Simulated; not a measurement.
Point defect B_Mo in bcc Mo

Computed with PBE, PAW (plane waves to 420 eV). Set-up: 54-site cell; 4×4×4 shifted k-points; start: the Mo site; finite-size errors of tenths of an eV; the relaxation kept the symmetry of the starting site.

Neighbours after relaxation, in Å: of the B atom: Mo 2.71, Mo 2.71, Mo 2.71, Mo 2.71, Mo 2.71, Mo 2.71, Mo 2.71, Mo 2.71 (the shell may go on).

Formation energies E_f are those of the neutral cell. Chemical conditions: host crystal and elements as references (Δμ(Mo) = 0.00 eV, Δμ(B) = 0.00 eV; B taken from its element, since no compound that bounds it was computed at this level; only phases computed here count, gases as isolated molecules at 0 K). Reference phases: B: alpha boron, Mo: bcc Mo.

```csv
charge,moment (μB),point group,largest move off a lattice site (Å),"E_f, host crystal and elements as references (eV)"
0,not spin-polarised,Oh,0.03,2.11
```

Point groups are those of the whole cell at tolerances of 0.03 and 0.1 Å ("near" where only the looser one holds); none is given for unsettled states.

All states together cost roughly 8 core-minutes.
